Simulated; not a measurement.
The reference is SiC (space group P6_3mc, No. 186; a = 3.0941 Å, c = 10.1293 Å).

Now apply this change: the cell is scaled by 1.0029 in all directions; the atoms relax in the strained cell.

Levels (PAW): PBE (420 eV, without spin-orbit coupling); r2SCAN (500 eV, no spin-orbit coupling); HSE06 (420 eV, scalar-relativistic without spin-orbit coupling); PBE+SOC (420 eV, with spin-orbit coupling).

One geometry, relaxed with PBE, under each level:

The valence-band top lists the three highest levels at Γ (Kramers pairs under SOC), from the VBM.

| level | band gap | lowest conduction level above the VBM at special points | valence-band top at Γ | pressure |
|---|---|---|---|---|
| PBE | 2.22 eV | M 2.22 eV; L 2.63 eV; H 3.24 eV; K 3.97 eV | 0.00, 0.00, -0.05 eV | -1.82 GPa |
| r2SCAN | 2.59 eV | M 2.59 eV; L 3.02 eV; H 3.66 eV; K 4.41 eV | – | -5.35 GPa |
| HSE06 | ? | ? | – | – |
| PBE+SOC | 2.22 eV | M 2.22 eV; L 2.62 eV; H 3.23 eV; K 3.96 eV | 0.00, -0.01, -0.06 eV | -1.82 GPa |

### Question
Give the withheld HSE06 results.

### Answer

- HSE06, band gap: 3.13 eV
- HSE06, lowest conduction level above the VBM at special points: M 3.13 eV; L 3.55 eV; H 4.20 eV

Single points use the geometry relaxed with PBE. Their cutoffs differ, which shifts pressures a little. HSE06 gaps are upper bounds (no full band path). The spin-orbit shifts are approximate. Stability against distortions was not tested.
